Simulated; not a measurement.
A computed series for BeS: response to strain

The parent structure is BeS in the zinc blende structure (space group F-43m, No. 216; a = 4.876 Å). Axes: x, y, z lie along the cube axes.

Strains are applied to the cell and any free atomic positions relax.

The values are results of PBE (plane waves to 420 eV, PAW, no spin-orbit coupling), not measurements.

Notes on the quantities. pressure: mean of the normal stresses, compression positive.

```csv
change,electron mass,gap character,pressure
base,"0.84 mₑ along k, 0.29 mₑ across (at X)",–,0.00 GPa
uniaxial strain ε_zz = −2.50 %,"0.79 mₑ along k, 0.29 mₑ across (at X)","indirect, Γ → M",2.46 GPa
uniaxial strain ε_zz = −1.50 %,"0.81 mₑ along k, 0.29 mₑ across (at X)","indirect, Γ → M",1.44 GPa
uniaxial strain ε_zz = −1.00 %,"0.82 mₑ along k, 0.29 mₑ across (at X)","indirect, Γ → M",0.95 GPa
uniaxial strain ε_zz = −0.50 %,"0.83 mₑ along k, 0.29 mₑ across (at X)","indirect, Γ → M",0.47 GPa
uniaxial strain ε_zz = +0.50 %,"0.84 mₑ along k, 0.29 mₑ across (at X)","indirect, Γ → X",-0.46 GPa
uniaxial strain ε_zz = +1.00 %,"0.83 mₑ along k, 0.29 mₑ across (at X)","indirect, Γ → X",___
uniaxial strain ε_zz = +1.50 %,"0.83 mₑ along k, 0.29 mₑ across (at X)","indirect, Γ → X",-1.35 GPa
uniaxial strain ε_zz = +2.00 %,"0.83 mₑ along k, 0.30 mₑ across (at X)","indirect, Γ → X",-1.78 GPa
uniaxial strain ε_zz = +2.50 %,"0.83 mₑ along k, 0.30 mₑ across (at X)","indirect, Γ → X",-2.20 GPa
```

Fill in the withheld entries from the trend.


- uniaxial strain ε_zz = +1.00 %, pressure: -0.91 GPa

Masses are band curvatures over ±0.01 Å⁻¹ around the edge. Along k means along the line from Γ to the band edge. No phonon test of stability was made. k-point labels under gap character follow each strained cell's own Brillouin zone, where the cubic X points split into M (along z) and X (along x and y). The mass column keeps the cubic label X for both.

The program is a first-principles code.
